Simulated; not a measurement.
We look at the strain energy of Si, cell A over cell B. The value is E(A) − E(B), in meV per atom.

A: Si (diamond strained to Imma symmetry, not the high-pressure Imma phase), 4 atoms in the cell: lattice held at the given values, k-point mesh 5×7×8 on the run's own vectors.
```
CELL_PARAMETERS angstrom
      5.74450     0.00000     0.00000
      0.00000     4.06197     0.00000
      0.00000     0.00000     3.63072
ATOMIC_POSITIONS crystal
  Si 0.00635 0.00000 0.00000
  Si 0.24365 0.50000 0.00000
  Si 0.50635 0.50000 0.50000
  Si 0.74365 0.00000 0.50000
```

B: Si (diamond, Fd-3m), 2 atoms in the cell, k-point mesh 10×10×10 on the run's own vectors.
```xyz
2
Lattice="0.0000 2.7350 2.7350 2.7350 0.0000 2.7350 2.7350 2.7350 0.0000" Properties=species:S:1:pos:R:3 pbc="T T T"
Si     4.1025     4.1025     4.1025
Si     2.7350     2.7350     2.7350
```

All numbers come from an electronic-structure code, plane waves with PAW, the program's default PAW set, cutoff 420 eV, 500 eV for r2SCAN. The structures are at rest with PBE, within the held lattices; other levels are single points on them. HSE06 runs on coarser k-point meshes, mended by the PBE difference between the two meshes. Neutral cells; Fermi-Dirac smearing of at most 0.05 eV in the solids, energies taken to zero width. The lattices are those relaxed with PBE or held as stated, so at other levels the solids can be strained, which adds to the spread. A dispersion term (D3(BJ), or D4 for r2SCAN) was computed beside these levels and is taken off wherever the name lacks it. Nuclei at rest; no vibrational terms. No phonons were computed, so the higher form may be unstable once its symmetry is let go.

Q: What value does r2SCAN give?

A: 96 meV/atom for A less B, so Si (diamond, Fd-3m) (B) lies lower.

Q: What do the other levels give, and how wide is the spread?

A: 
```csv
Functional,value (meV/atom),less r2SCAN
PBE,83,-13
HSE06,98,2
```

The levels span 15 meV/atom, from PBE (83) to HSE06 (98).
